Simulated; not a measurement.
**W2C, response to strain**

The parent structure is W2C (space group P-3m1, No. 164).

```
CELL_PARAMETERS angstrom
      3.04152     0.00000     0.00000
     -1.52076     2.63404     0.00000
      0.00000     0.00000     4.64726
ATOMIC_POSITIONS crystal
  C  0.00000 0.00000 0.00000
  W  0.33333 0.66667 0.25452
  W  0.66667 0.33333 0.74548
```

Cartesian axes are those of the cell as printed.

Strains are applied to the cell and any free atomic positions relax; under biaxial strain the out-of-plane vector relaxes too; under stress the whole cell relaxes.

Calculations: DFT with r2SCAN+rVV10, PAW potentials and a 500 eV plane-wave cutoff, no spin-orbit coupling.

Notes on the quantities. pressure: mean of the normal stresses, compression positive.

```tsv
variant	pressure	shortest interatomic distance	space group
base	0.0 GPa	2.117 Å	P-3m1 (No. 164)
biaxial strain −1.35 %, plane normal [001], relaxed out of plane	3.7 GPa	2.114 Å	P-3m1 (No. 164)
biaxial strain −0.34 %, plane normal [001], relaxed out of plane	1.0 GPa	2.116 Å	P-3m1 (No. 164)
biaxial strain +2.11 %, plane normal [001], relaxed out of plane	-6.4 GPa	2.130 Å	P-3m1 (No. 164)
isotropic strain +1.88 %	-16.7 GPa	2.148 Å	P-3m1 (No. 164)
isotropic strain +4.03 %	-30.5 GPa	2.179 Å	P-3m1 (No. 164)
isotropic strain +5.35 %	-36.4 GPa	2.196 Å	P-3m1 (No. 164)
uniaxial strain ε_xx = −4.90 %	18.6 GPa	2.085 Å	C2/m (No. 12)
uniaxial strain ε_zz = +0.23 %	-0.9 GPa	2.119 Å	P-3m1 (No. 164)
uniaxial stress, 1 GPa tension along x	–	2.117 Å	C2/m (No. 12)
```

Without a gap, meshes like the base's 18×18×10 leave anisotropic stresses uncertain by several tenths of a GPa, and small strain energies with them. Beyond what the load breaks, stability against distortions was not tested. The final runs are not spin-polarised.
